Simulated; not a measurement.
# Input and output of a self-consistent single point for Zr2CuSb3 (P-4m2, 6 atoms in the cell) (unnamed code)

Level of theory: PBEsol, PAW files made with PBE (plane waves; the unnamed code).

Input as run:

Unnamed-code input:
```yaml
# Zr2CuSb3
crystal:
  lattice:
    - [3.97808200, 0.00000000, 0.00000000]
    - [0.00000000, 3.97808200, 0.00000000]
    - [0.00000000, 0.00000000, 8.76379000]
  atoms:
    - { symbol: Zr, position: [0.00000000, 0.50000000, 0.73761000] }
    - { symbol: Zr, position: [0.50000000, 0.00000000, 0.26239000] }
    - { symbol: Cu, position: [0.00000000, 0.00000000, 0.00000000] }
    - { symbol: Sb, position: [0.50000000, 0.50000000, 0.00000000] }
    - { symbol: Sb, position: [0.00000000, 0.50000000, 0.37863000] }
    - { symbol: Sb, position: [0.50000000, 0.00000000, 0.62137000] }
kpoints:
  mp_grid:
    grid: [5, 5, 3]
hamiltonian:
  xc: pbesol
  pseudopotentials:
    paw: { folder: ./paw }
    kind: paw
scf:
  occupations:
    method: gaussian
    width: 0.272 eV
output:
  forces: true
  eigenvalues: true
  stress: true
```

Log, with long lists cut:

```
WARN basis.ecutwfc = 420 eV, the default
Pseudopotentials: kind: paw
Pseudopotential: Zr, paw, valence charge 12
Pseudopotential: Cu, paw, valence charge 19
Pseudopotential: Sb, paw, valence charge 15
Crystal: 6 atoms, lattice volume = 138.688 Å³
Basis set: ecut = 420 eV, 2701 PW (Γ), exchange–correlation on 54×54×120 points (8 copies of the dense FFT grid, shifted against one another)
Bands: 53, of which v1, the nominal top of the filled ones, is band 44 counted from 1 (43 counted from 0)
Symmetry: 8 space group operations
Space group: P-4m2 (ITA 115), of the structure as read, at distance tolerance 5.2e-5 Å
k-points: 12 of 75 (time reversal used)
PAW frozen core: Zr, regenerated for the run's functional, and the local potential with it
PAW frozen core: Cu, regenerated for the run's functional, and the local potential with it
PAW frozen core: Sb, regenerated for the run's functional, and the local potential with it
Initial density: superposition of atomic densities (chi_scale 0.1, normalization cell, long waves kept (reshape's long-wave potential 0.01 eV rms))
Initial wavefunctions: pseudopotential atomic-orbital guess
Eigensolver: davidson
Functional: x = pbesol(κ = 0.804, μ = 0.12345679012345678), c = pbesol(β = 0.046)
SCF iter   1: F=—  HF=-34082.115891 eV  |F-HF|=—  |Δ(HF+E_count)|=         —  Δρ=4.68e-1  dr2=3.23e2  ethr=3.10e-3  ⟨swp⟩=5.8  Hψ=2160  notcnv=0
all-band conjugate gradients solve this SCF's bands
preconditioner: auto → Kerker (q_TF=auto, 2.529 Å⁻¹)
SCF iter   2: F=—  HF=-34076.570062 eV  |F-HF|=—  |Δ(HF+E_count)|=    5.55e0  Δρ=2.37e-1  dr2=8.68e1  ethr=3.10e-3  ⟨swp⟩=2.5  Hψ=1157  notcnv=0  defer=2
SCF iter   3: F=—  HF=-34074.380046 eV  |F-HF|=—  |Δ(HF+E_count)|=    2.19e0  Δρ=7.96e-2  dr2=1.17e1  ethr=3.10e-3  ⟨swp⟩=2.0  Hψ=923  notcnv=0  defer=7
SCF iter   4: F=—  HF=-34074.017702 eV  |F-HF|=—  |Δ(HF+E_count)|=   3.62e-1  Δρ=5.26e-2  dr2=5.16e0  ethr=3.10e-3  ⟨swp⟩=1.0  Hψ=669  notcnv=0  defer=7
SCF iter   5: F=—  HF=-34073.799016 eV  |F-HF|=—  |Δ(HF+E_count)|=   2.19e-1  Δρ=3.49e-2  dr2=2.42e0  ethr=3.10e-3  ⟨swp⟩=1.0  Hψ=684  notcnv=0  defer=7
SCF iter   6: F=—  HF=-34073.617885 eV  |F-HF|=—  |Δ(HF+E_count)|=   1.81e-1  Δρ=1.95e-2  dr2=7.02e-1  ethr=2.75e-3  ⟨swp⟩=1.0  Hψ=667  notcnv=0  defer=14
SCF iter   7: F=—  HF=-34073.552378 eV  |F-HF|=—  |Δ(HF+E_count)|=   6.55e-2  Δρ=6.45e-3  dr2=8.76e-2  ethr=7.98e-4  ⟨swp⟩=1.1  Hψ=684  notcnv=0  defer=14
SCF iter   8: F=—  HF=-34073.544117 eV  |F-HF|=—  |Δ(HF+E_count)|=   8.26e-3  Δρ=2.58e-3  dr2=1.07e-2  ethr=9.96e-5  ⟨swp⟩=1.5  Hψ=721  notcnv=0  defer=16
SCF iter   9: F=—  HF=-34073.543825 eV  |F-HF|=—  |Δ(HF+E_count)|=   2.92e-4  Δρ=1.91e-3  dr2=7.67e-3  ethr=1.22e-5  ⟨swp⟩=2.0  Hψ=645  notcnv=0  defer=16
SCF iter  10: F=—  HF=-34073.542931 eV  |F-HF|=—  |Δ(HF+E_count)|=   8.95e-4  Δρ=6.68e-4  dr2=6.18e-4  ethr=8.71e-6  ⟨swp⟩=2.0  Hψ=683  notcnv=0  defer=16
SCF iter  11: F=—  HF=-34073.542870 eV  |F-HF|=—  |Δ(HF+E_count)|=   6.02e-5  Δρ=3.69e-5  dr2=2.56e-6  ethr=7.02e-7  ⟨swp⟩=2.0  Hψ=767  notcnv=0  defer=16
SCF iter  12: F=—  HF=-34073.542871 eV  |F-HF|=—  |Δ(HF+E_count)|=   5.21e-7  Δρ=9.97e-6  dr2=3.14e-7  ethr=2.91e-9  ⟨swp⟩=2.0  Hψ=986  notcnv=0  defer=16
SCF iter  13: F=-34073.542871 eV  HF=-34073.542871 eV  |F-HF|=3.23e-8  |Δ(HF+E_count)|=   5.46e-8  Δρ=5.18e-6  dr2=4.30e-8  ethr=1.14e-10  ⟨swp⟩=11.8  Hψ=2703  notcnv=0
SCF 1 converged in 13 iterations: F = -34073.542871 eV  dr2 = 4.30e-8
SCF converged after 13 iterations
Free energy (F): -34073.542871 eV
Harris-Foulkes:  -34073.542871 eV  (|F-HF|=3.23e-8)
Internal energy: -34073.414088 eV  (E = F + TS)
E sigma→0 (E₀):  -34073.478479 eV
Entropy (-TS):   -0.128783 eV (-21.464 meV/atom)
Fermi energy:    12.506387 eV
--- Per-component energies (eV) ---
  E_band       = -1035.704538
  E_kinetic    = 1382.332246
  E_local      = -11570.067131  (includes V_loc(G=0)·N_el)
  E_nonlocal   = 2224.637732
  E_hartree    = 4835.124863
  E_xc         = -668.085106
  E_vxc        = -723.331262  (∫ρ·V_xc dr)
  E_paw        = -21011.310832  (= ΣΔE_a)
  E_vpaw       = -2019.536216  (= ΣTr[D̂ρ^β])
  E_aug_tail   = 0.001268  (compensation charges beyond the density's cutoff)
  E_ewald      = -9267.580338
  E_core_change = 1.533210  (= ΣΔE_core)
  E_smearing   = -0.128783  (= −TS)
  E_closure    = -0.000000  (closes the sum)
  Σ components = -34073.542871   (vs F -34073.542871, Δ=0.00e0)
--- Forces (eV/Å), atoms counted from 1 ---
  atom   1  Zr     0.00000000     0.00000000    -0.08399809
  atom   2  Zr     0.00000000     0.00000000     0.08399809
  atom   3  Cu    -0.00000000    -0.00000000     0.00000000
  atom   4  Sb     0.00000000     0.00000000    -0.00000000
  atom   5  Sb     0.00000000     0.00000000    -0.09295025
  atom   6  Sb     0.00000000     0.00000000     0.09295025
  max |Σ_I F_I| component: 6.51e-17 eV/Å
--- Stress (GPa, compression-positive) ---
       -7.054390       0.000000       0.000000
        0.000000      -7.054390       0.000000
        0.000000       0.000000      -6.165638
  P = ⅓ Tr σ = -6.7581 GPa (-67.581 kbar)
  The stress holds the Pulay correction. Without it, at fixed plane waves, as pw.x and ABINIT print it: P = -6.7789 GPa
--- Band table (eV; the first three rows and the last of 12) ---
  k-point 0: bands = ["-99.7006", "-57.2323", "-57.2323", "-57.2239", "-36.5116", "-36.5114", "-15.9860", "-15.9733", "-15.9390", "-15.9390", "-15.9150", "-15.7790", "-15.7530", "-15.7530", "-15.7478", "-15.7408", "-15.7297", "-15.7297", "-15.7248", [...]
  k-point 1: bands = ["-99.7006", "-57.2323", "-57.2323", "-57.2239", "-36.5116", "-36.5114", "-15.9858", "-15.9733", "-15.9390", "-15.9390", "-15.9152", "-15.7791", "-15.7525", "-15.7525", "-15.7478", "-15.7409", "-15.7303", "-15.7303", "-15.7248", [...]
  k-point 2: bands = ["-99.7006", "-57.2323", "-57.2323", "-57.2239", "-36.5106", "-36.5104", "-15.9819", "-15.9742", "-15.9418", "-15.9390", "-15.9144", "-15.7737", "-15.7673", "-15.7491", "-15.7482", "-15.7444", "-15.7398", "-15.7296", "-15.7196", [...]
  k-point 11: bands = ["-99.7006", "-57.2324", "-57.2324", "-57.2239", "-36.5064", "-36.5063", "-15.9804", "-15.9646", "-15.9449", "-15.9447", "-15.9149", "-15.7698", "-15.7696", "-15.7650", "-15.7555", "-15.7495", "-15.7369", "-15.7363", [...]
```

The run converged in 13 iterations.

The starting cell comes from a database of computed structures (which also holds hypothetical and non-ambient phases and stackings), without a prior relaxation at this level. Its lattice was rescaled by a random factor within 2.5 % of one. Spin-orbit coupling is off. Spin polarisation is off. With a pressure of about -7 GPa the cell is away from its equilibrium volume at this level. The unnamed code's pressure includes its estimate of the finite-basis (Pulay) stress.
